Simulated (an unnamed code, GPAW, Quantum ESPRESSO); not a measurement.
**Code comparison for WSi2 (I4/mmm, 3 atoms in the cell)**

Self-consistent single point.

```
CELL_PARAMETERS angstrom
     -1.62875     1.62875     3.97294
      1.62875    -1.62875     3.97294
      1.62875     1.62875    -3.97294
ATOMIC_POSITIONS crystal
  Si 0.66500 0.66500 0.00000
  Si 0.33500 0.33500 0.00000
  W  0.00000 0.00000 0.00000
```

Shared settings, as the unnamed code writes them: kpoints.mp_grid.grid = 14 14 14; scf.occupations.method = gaussian; scf.occupations.width = 0.0037 Ry. Potentials and cutoffs stand in the table.

| code | model | pressure (GPa) | largest force (eV/Å) | cutoff |
|---|---|---|---|---|
| Quantum ESPRESSO | PBEsol, GBRV 1.5 ultrasoft (PBESOL) pseudopotentials | -11.90 | 0.066 | 40 Ry |
| GPAW | PBEsol, GPAW PAW datasets PBEsol (made by gpaw-setup) | -10.03 | 0.057 | 550 eV |
| unnamed code | PBEsol, default PAW files made with PBE | -10.62 | 0.070 | 30.9 Ry |

On the unnamed code's run: spin-orbit coupling is off. Spin polarisation is off.

The spread over the programs that give each value: pressure within 1.87 GPa; largest force within 0.013 eV/Å.

The unnamed code's pressure is given at a fixed set of plane waves, as the other plane-wave codes print theirs; with its correction for the finite basis it is -10.58 GPa. In the pressure, Quantum ESPRESSO (by 1.28) lies more than 1 GPa from the median of the plane-wave programs.

The starting cell has typed, rounded lattice constants, without a prior relaxation at this level. Its lattice was rescaled by a random factor within 2.5 % of one.

Left out of this page: Elk (not drawn, or without a comparable value).

Keys are those of the unnamed code.
